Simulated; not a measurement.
## Several settings converged on Ti2N (I4_1/amd, 6 atoms in the cell)

```xyz
6
Lattice="-2.0749 2.0749 4.4406 2.0749 -2.0749 4.4406 2.0749 2.0749 -4.4406" Properties=species:S:1:pos:R:3 pbc="T T T"
Ti     0.0000     2.0749     4.2792
Ti     0.0000     0.0000     2.0589
Ti     0.0000     0.0000     6.8222
Ti     0.0000     2.0749     0.1614
N      0.0000     2.0749     2.2203
N      0.0000     0.0000     0.0000
```

Base method: LDA (PW92), default PAW files made with PBE (plane waves).

Base settings: basis.ecutwfc = 30.9 Ry; kpoints.mp_grid.grid = 9 9 9; hamiltonian.xc = lda; hamiltonian.pseudopotentials = {kind: paw} (the program's default PAW files); scf.occupations.method = fermi_dirac; scf.occupations.width = 0.0073 Ry.

Core times come from one kind of shared machine, to one figure; runs under 30 s give none.

**Zone-centre phonons against the cutoff**

In this ladder: phonons.method = dfpt.

The mesh stays at the base's, so the ladder's end is converged at best in this setting alone.

Frequencies are those of the unrelaxed cell, without the LO-TO term of polar crystals.

Only quantities that move along the ladder and can be compared are tabulated.

```csv
basis.ecutwfc,highest zone-centre frequency (cm⁻¹),lowest optical frequency (cm⁻¹)
15.4 Ry,703.3,245.9
18.4 Ry,511.5,207.0
21.7 Ry,571.6,210.0
30.9 Ry,598.1,211.8
37.1 Ry,598.2,211.9
```

Coarsest basis.ecutwfc that holds the lowest optical frequency within 10 cm⁻¹ of the last step, with all finer ones: 18.4 Ry; the step before is off by 34 cm⁻¹.

Coarsest basis.ecutwfc that holds the highest zone-centre frequency within 5 cm⁻¹ of the last step, with all finer ones: 30.9 Ry; the step before is off by 27 cm⁻¹.

**The force threshold of a relaxation**

On Ti2N (Imm2, 6 atoms in the cell): one atom moved by 0.15 angstrom.

In this ladder: relax = atoms.

The mesh stays at the base's, so the ladder's end is converged at best in this setting alone.

Only quantities that move along the ladder and can be compared are tabulated.

```tsv
relax.f_tol	largest force left (eV/Å)	relaxation steps	core time / last (rough)
0.2 eV/Å	0.0220	3	0.5
0.05 eV/Å	0.0212	4	0.7
0.02 eV/Å	0.0022	4	0.6
0.001 eV/Å	0.0001	6	1
```

Coarsest relax.f_tol that holds the largest force left within 0.005 eV/Å of the last step, with all finer ones: 0.02 eV/Å; the step before is off by 0.021 eV/Å.

**Zone-centre phonons against the mesh**

In this ladder: phonons.method = dfpt.

Frequencies are those of the unrelaxed cell, without the LO-TO term of polar crystals.

Only quantities that move along the ladder and can be compared are tabulated.

```csv
kpoints.mp_grid.grid,highest zone-centre frequency (cm⁻¹),lowest optical frequency (cm⁻¹),core time / last (rough)
3 3 3,606.1,209.4,–
5 5 5,597.1,212.6,0.03
7 7 7,598.3,211.4,0.07
13 13 13,598.2,211.8,1
```

Coarsest kpoints.mp_grid.grid that holds the highest zone-centre frequency within 2 cm⁻¹ of the last step, with all finer ones: 5 5 5, at about 0.03 of the last step's time; the step before is off by 7.9 cm⁻¹.

Coarsest kpoints.mp_grid.grid that holds the lowest optical frequency within 2 cm⁻¹ of the last step, with all finer ones: 5 5 5, at about 0.03 of the last step's time; the step before is off by 2.3 cm⁻¹.

On the base run: the starting cell comes from a database of computed structures (which also holds hypothetical and non-ambient phases and stackings), without a prior relaxation at this level. Its lattice was rescaled by up to half a per cent. Spin polarisation is off, so a magnetic state, if there is one, cannot be reached. In the base run, with a pressure of about -12 GPa the cell is away from its equilibrium volume at this level.

Keys are those of the program.
